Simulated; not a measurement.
Given:

```
CELL_PARAMETERS angstrom
      3.89335     0.00000     0.00000
      0.00000     5.50603     0.00000
      0.00000     0.00000    24.73338
ATOMIC_POSITIONS crystal
  P  0.75000 0.51098 0.29479
  Ga 0.25000 0.30374 0.32044
  P  0.25000 0.98204 0.38275
  Ga 0.75000 0.73189 0.37833
  P  0.75000 0.48652 0.45924
  Ga 0.25000 0.23482 0.46215
  P  0.25000 0.98652 0.54076
  Ga 0.75000 0.73482 0.53785
  P  0.75000 0.48204 0.61725
  Ga 0.25000 0.23189 0.62167
  P  0.25000 0.01098 0.70521
  Ga 0.75000 0.80374 0.67956
```

No spin polarisation.

The values are results of DFT with PBE, PAW potentials and a 420 eV plane-wave cutoff, scalar-relativistic without spin-orbit coupling, not measurements. Settings: 9×6×1 k-points, 0.05 eV Fermi–Dirac smearing. The cell is a slab with vacuum along z.

Q: Predict the band gap and valence-band top at Γ.

A: The band gap is 1.19 eV and the valence-band top at Γ (three highest levels, from the VBM) comes out as 0.00, -0.23, -0.30 eV.

Stability against distortions was not tested. The cell was made from GaP in the zinc blende structure (space group F-43m, No. 216) by this change: a free-standing slab of 6 layers (12 atoms, 2 a layer) is cut normal to [110], with 15 Å of vacuum and the in-plane cell held at bulk.
